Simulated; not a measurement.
An input (PBEsol (PAW; 420 eV plane waves; no SOC)):

Input:
```yaml
crystal:
  lattice:
    - [6.6818024502, 0, 0]
    - [0, 6.6818024502, 0]
    - [3.3409012251, -3.3409012251, 2.9735546134]
  atoms:
    - { symbol: O, position: [0.4966688588, 0.3189716602, 0.6379433204] }
    - { symbol: O, position: [0.7533311412, 0.9310283398, 0.8620566796] }
    - { symbol: O, position: [0.3846121792, 0.9310283398, 0.8620566796] }
    - { symbol: O, position: [0.8653878208, 0.3189716602, 0.6379433204] }
    - { symbol: O, position: [0.3189716602, 0.4966688588, 0.3620566796] }
    - { symbol: O, position: [0.9310283398, 0.3846121792, 0.1379433204] }
    - { symbol: O, position: [0.9310283398, 0.7533311412, 0.1379433204] }
    - { symbol: O, position: [0.3189716602, 0.8653878208, 0.3620566796] }
    - { symbol: Si, position: [0.5, 0.5, 0] }
    - { symbol: Si, position: [0.75, 0.75, 0.5] }
    - { symbol: Zr, position: [0.25, 0.25, 0.5] }
    - { symbol: Zr, position: [0, 0, 0] }
basis: { ecutwfc: 420, ecutrho_ratio: 4, xc_grid: 2, fft_grid_basis: typed }
kpoints: { mp_grid: { grid: [6, 6, 6] } }
hamiltonian:
  xc: pbesol
  dispersion: none
  pseudopotentials: { kind: paw }
scf: { occupations: { method: fermi_dirac, width: 0.05 } }
relax: { f_tol: 0.005, max_steps: 50, cell: { stress_tol: 0.01, fix: [a, b, gamma] } }
output: { forces: true, stress: true }
checkpoint: { write: state.ck, write_every: 1000 }
```

Which symmetry and how many k-points will the program report, and about how many plane waves at Γ?

Space group I41/amd (ITA 141) with 16 operations, k-points 30 of 216, and 2577 plane waves at Γ.

And the final pressure?

-2.34 GPa (compression positive).

The cells carry an imposed strain or load. Whether these cells are dynamically stable was not tested. The cell was made from ZrSiO4 (space group I4_1/amd, No. 141) by this change: biaxial strain +0.99 %, plane normal [001], relaxed out of plane.
